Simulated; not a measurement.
## SiO2 (Fd-3m, No. 227, 6 atoms in the cell; start mp-8352; a measured phase of this formula has another space group): band gap by level of theory

No measured value is used here.

Problem. Put these levels in order of the band gap that they give for SiO2 (Fd-3m, No. 227, 6 atoms in the cell; start mp-8352; a measured phase of this formula has another space group), smallest first: HSE06, PBE0, r²SCAN0.

Solution. HSE06 (7.13 eV), PBE0 (7.89 eV), r²SCAN0 (8.23 eV)

Computed values are for a static lattice.  Values are at the PBEsol cell. Cutoffs differ between the levels. The program's density-functional and Hartree–Fock values are scalar-relativistic unless marked +SOC, with PAW data made under PBE.

A start named mp-… is a Materials Project structure, which need not be a measured phase.
